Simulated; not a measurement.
Starting structure for the (111) surface of silicon in its 1x1 cell, relaxed from an ideal cut (the real face may reconstruct), outermost plane spacing 0.79 Å in the ideal cut.

```yaml
crystal:
  lattice:
    - [3.86787, 0.00000, 0.00000]
    - [-1.93394, 3.34968, 0.00000]
    - [0.00000, 0.00000, 33.00000]
  atoms:
    - { symbol: Si, position: [0.00000, 0.00000, 0.24879] }
    - { symbol: Si, position: [0.33333, 0.66667, 0.27271] }
    - { symbol: Si, position: [0.33333, 0.66667, 0.34449] }
    - { symbol: Si, position: [0.66667, 0.33333, 0.36841] }
    - { symbol: Si, position: [0.66667, 0.33333, 0.44019] }
    - { symbol: Si, position: [0.00000, 0.00000, 0.46411] }
    - { symbol: Si, position: [0.00000, 0.00000, 0.53589] }
    - { symbol: Si, position: [0.33333, 0.66667, 0.55981] }
    - { symbol: Si, position: [0.33333, 0.66667, 0.63159] }
    - { symbol: Si, position: [0.66667, 0.33333, 0.65551] }
    - { symbol: Si, position: [0.66667, 0.33333, 0.72729] }
    - { symbol: Si, position: [0.00000, 0.00000, 0.75121] }
```

Calculation: PBE (plane waves to 420 eV, PAW).

Set-up: 12 atoms, 16.6 Å thick at the start; mesh 8x8x1; 0.025 eV smearing; dipole correction on; all atoms relaxed; start symmetry kept, larger cells not searched; no spin (no spin-polarised run to compare, though such a face may carry moments), no spin-orbit, no U.

Q: Which atoms move most when this structure relaxes, how far, and what energy is gained?

A: the energy falls by 0.12 eV. Moves over a fifth of the largest (Å, atoms counted from 1):

```
atom    Δx    Δy     Δz
----  ----  ----  -----
Si1   0.00  0.00   0.16
Si12  0.00  0.00  -0.16
```

Path of the relaxation:

```
step  E − E_final (eV)  largest force component (eV/Å)
----  ----------------  ------------------------------
1                0.120                           0.777
2                0.008                           0.244
3                0.000                           0.027
4                0.000                           0.012
```
